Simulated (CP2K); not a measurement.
# A short convergence ladder for VAs₂ (Cm, 6 atoms in the cell)

```
CELL_PARAMETERS angstrom
      4.78543     0.00000     0.00000
      3.66817     3.07325     0.00000
     -3.49008    -1.26880     6.44329
ATOMIC_POSITIONS crystal
  V  0.84857 0.84857 0.81316
  V  0.15463 0.15463 0.19460
  As 0.59591 0.59591 0.89547
  As 0.40409 0.40409 0.10453
  As 0.14758 0.14758 0.53483
  As 0.85242 0.85242 0.46517
```

Base method: PBEsol, GPW, DZVP-MOLOPT-SR-GTH basis, GTH-PBE potentials (GTH_POTENTIALS) (CP2K).

Base settings: CUTOFF = 600 Ry; REL_CUTOFF = 40 Ry; SMEAR/METHOD = FERMI_DIRAC; ELECTRONIC_TEMPERATURE = 1160.45 K; KPOINTS/SCHEME = MONKHORST-PACK 4 4 2; GAMMA_CENTERED = T; XC_FUNCTIONAL = PBE:PBESOL; V/BASIS_SET = DZVP-MOLOPT-SR-GTH-q13; V/POTENTIAL = GTH-PBE-q13; As/BASIS_SET = DZVP-MOLOPT-SR-GTH-q5.

Core times come from one kind of shared machine, to one figure; runs under 30 s give none.

**The setting basis**

Level of the last step: DFT PBEsol, GPW, TZV2P-MOLOPT-PBE-GTH basis, GTH-PBE potentials (POTENTIAL_UZH).

Moved along: V/BASIS_SET, As/BASIS_SET, and with them the potential file: the two MOLOPT-PBE-GTH sets run with POTENTIAL_UZH, the three MOLOPT-SR-GTH sets with GTH_POTENTIALS. Differences between the two families may therefore not come from the basis alone.

The second cell is the first with its lattice scaled by 0.98.

The mesh stays at the base's, so the ladder's end is converged at best in this setting alone.

The sets are ordered by size and need not be nested.

Only quantities that move along the ladder and can be compared are tabulated.

```csv
basis (functions),energy of the compressed cell less the first (meV/atom),pressure (GPa),largest difference of a force vector from the last step's (eV/Å),core time / last (rough)
SZV-MOLOPT-SR-GTH-q13; SZV-MOLOPT-SR-GTH-q5 (36),79.48,8.29,0.512,0.4
DZVP-MOLOPT-SR-GTH-q13; DZVP-MOLOPT-SR-GTH-q5 (104),35.26,1.32,0.033,0.5
TZVP-MOLOPT-PBE-GTH-q13; TZVP-MOLOPT-PBE-GTH-q5 (138),38.03,1.79,0.023,1
TZV2P-MOLOPT-SR-GTH-q13; TZV2P-MOLOPT-SR-GTH-q5 (172),34.45,1.22,0.038,1
TZV2P-MOLOPT-PBE-GTH-q13; TZV2P-MOLOPT-PBE-GTH-q5 (200),34.20,1.18,0.000,1
```

Coarsest basis (functions) that holds the energy of the compressed cell less the first within 2 meV/atom of the last step, with all finer ones: TZV2P-MOLOPT-SR-GTH-q13; TZV2P-MOLOPT-SR-GTH-q5 (172); the step before is off by 3.8 meV/atom.

Coarsest basis (functions) that holds the forces within 0.02 eV/Å: not settled: the last two steps still differ by 0.038 eV/Å, over half the tolerance, so the ladder does not show it.

Coarsest basis (functions) that holds the pressure within 1 GPa of the last step, with all finer ones: DZVP-MOLOPT-SR-GTH-q13; DZVP-MOLOPT-SR-GTH-q5 (104); the step before is off by 7.1 GPa.

On the base run: the starting cell comes from a database of computed structures (which also holds hypothetical and non-ambient phases and stackings), without a prior relaxation at this level. Its lattice was rescaled by up to half a per cent. One atom was moved a little off its site on purpose. Spin polarisation is off, so a magnetic state, if there is one, cannot be reached. Values carry the incompleteness of an atom-centred basis. The potentials were made for another functional than the one used. Without a gap this mesh is coarse (it stands for a supercell whose shortest vector is 13 Å).
